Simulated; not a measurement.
Relaxation of the outer planes of the (100) surface of tetragonal PbTiO3 in its 1x1 cell (cut with top plane O + Pb, bottom plane O + Pb), relaxed from an ideal cut (the real face may reconstruct), outermost plane spacing 1.92 Å in the ideal cut (one of several cuts of this face), with 1 Pb, 1 O a cell over the bulk's ratio, from a spin-polarised start.

The numbers are results of PBE (plane waves to 420 eV, PAW), not measurements.

Set-up: 17 atoms, O10Pb4Ti3, 11.5 Å thick at the start; mesh 7x6x1; 0.025 eV smearing; dipole correction on; all atoms relaxed; symmetry of the start imposed; spin-polarised from one start with parallel moments (other orders not tried), no spin-orbit, no U. The starting moment vanished.

```json
[
 {"plane": "1", "atoms": "O + Pb", "bulk spacing to the next (Å)": "1.919", "relaxed spacing (Å)": "…", "change (%)": "…", "rumpling (Å)": "…"},
 {"plane": "2", "atoms": "Ti + 2 O", "bulk spacing to the next (Å)": "1.919", "relaxed spacing (Å)": "1.971", "change (%)": "2.7", "rumpling (Å)": "0.11 (O outermost)"}
]
```

### Question
Fill in the missing entries.

### Answer

- 1, relaxed spacing (Å): 1.812
- 1, change (%): -5.6
- 1, rumpling (Å): 0.01
